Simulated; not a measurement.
A self-consistent single point of SnSeS (P3m1, 3 atoms in the cell) with the unnamed code.

Method of the run: LDA (PW92), harder PAW files (source: dft) made with PBE (plane waves; the unnamed code).

The change in words: lattice scaled by 0.98; basis.ecutwfc: 30.9 Ry → 25.7 Ry; hamiltonian.pseudopotentials: {kind: paw} (the program's default PAW files) → {kind: paw, source: dft}. Reference geometry:
```yaml
crystal:
  lattice:
    - [3.77900, 0.00000, 0.00000]
    - [-1.88950, 3.27271, 0.00000]
    - [0.00000, 0.00000, 6.39585]
  atoms:
    - { symbol: Sn, position: [0.33333, 0.66667, 0.01547] }
    - { symbol: Se, position: [0.00000, 0.00000, 0.75771] }
    - { symbol: S, position: [0.66667, 0.33333, 0.23464] }
```

Reference input (self-consistent single point, DFT, LDA (PW92), plane waves, default PAW files made with PBE): basis.ecutwfc = 30.9 Ry; kpoints.mp_grid.grid = 8 8 4; hamiltonian.xc = lda; hamiltonian.pseudopotentials = {kind: paw} (the program's default PAW files); scf.occupations.method = fixed. This run's input differs from it in these lines:

Unnamed-code input:
```diff
@@ -2,5 +2,5 @@
   lattice:
-    - [3.779001, 0.000000, 0.000000]
-    - [-1.889500, 3.272711, 0.000000]
-    - [0.000000, 0.000000, 6.395850]
+    - [3.703421, 0.000000, 0.000000]
+    - [-1.851710, 3.207257, 0.000000]
+    - [0.000000, 0.000000, 6.267933]
   atoms:
@@ -10,3 +10,3 @@
 basis:
-  ecutwfc: 30.9 Ry
+  ecutwfc: 25.7 Ry
 kpoints:
@@ -18,2 +18,3 @@
     kind: paw
+    source: dft
 scf:
```

Output (repeated stretches shortened):

```
SCF iter   1: F=—  HF=-15826.663119 eV  |F-HF|=—  |Δ(HF+E_count)|=         —  Δρ=5.30e-2  dr2=2.77e0  ethr=3.10e-3  ⟨swp⟩=4.7  Hψ=3386  notcnv=0  defer=104
all-band conjugate gradients solve this SCF's bands
preconditioner: auto → Resta (q_TF=auto, 2.499 Å⁻¹)
SCF iter   2: F=—  HF=-15825.867323 eV  |F-HF|=—  |Δ(HF+E_count)|=   7.96e-1  Δρ=2.63e-2  dr2=2.27e-1  ethr=3.10e-3  ⟨swp⟩=2.3  Hψ=1966  notcnv=0  defer=94
   [... lines left out ...]
SCF iter   5: F=—  HF=-15825.802527 eV  |F-HF|=—  |Δ(HF+E_count)|=   1.74e-4  Δρ=4.28e-4  dr2=1.51e-4  ethr=5.20e-6  ⟨swp⟩=2.0  Hψ=1253  notcnv=0  defer=105
SCF iter   6: F=—  HF=-15825.802559 eV  |F-HF|=—  |Δ(HF+E_count)|=   3.15e-5  Δρ=1.54e-4  dr2=1.29e-5  ethr=3.43e-7  ⟨swp⟩=2.1  Hψ=1095  notcnv=0  defer=87
SCF iter   7: F=—  HF=-15825.802562 eV  |F-HF|=—  |Δ(HF+E_count)|=   2.67e-6  Δρ=2.04e-5  dr2=4.08e-7  ethr=2.94e-8  ⟨swp⟩=2.0  Hψ=1052  notcnv=0  defer=36
SCF iter   8: F=-15825.802562 eV  HF=-15825.802562 eV  |F-HF|=6.24e-9  |Δ(HF+E_count)|=   3.54e-7  Δρ=4.35e-6  dr2=1.51e-8  ethr=2.27e-10  ⟨swp⟩=10.6  Hψ=4576  notcnv=0
SCF 1 converged in 8 iterations: F = -15825.802562 eV  dr2 = 1.51e-8
Free energy (F): -15825.802562 eV
Internal energy: -15825.802562 eV  (E = F + TS)
E sigma→0 (E₀):  -15825.802562 eV
Fermi energy:    7.984050 eV
--- Forces (eV/Å), atoms counted from 1 ---
  atom   1  Sn     0.00000000     0.00000000    -0.75709346
  atom   2  Se     0.00000000     0.00000000     0.00261014
  atom   3  S     -0.00000000    -0.00000000     0.75449426
--- Stress (GPa, compression-positive) ---
        0.866017       0.000000      -0.000000
        0.000000       0.866017      -0.000000
       -0.000000      -0.000000       0.948309
  P = ⅓ Tr σ = 0.8934 GPa (8.934 kbar)
  The stress holds the Pulay correction. Without it, at fixed plane waves, as pw.x and ABINIT print it: P = -118.3664 GPa
```

The run converged in 8 iterations. Against the reference run the pressure goes from -3.21 to 0.89 GPa, the largest force goes from 0.789 to 0.757 eV/Å and the gap on the mesh goes from 0.632 to 0.725 eV.

The starting cell comes from a database of computed structures (which also holds hypothetical and non-ambient phases and stackings), without a prior relaxation at this level. Its lattice was rescaled by up to half a per cent. One atom was moved a little off its site on purpose. For this run, on top of that: lattice scaled by 0.98. The unnamed code's pressure includes its estimate of the finite-basis (Pulay) stress. Without the estimate this run gives -118.37 GPa. The cutoff lies below the one recommended for these files, and the correction is far larger than the pressure that is left. The pressure, forces and gap therefore can't be taken as converged, and their changes from the reference run mix the compression with the change of files and the basis error.
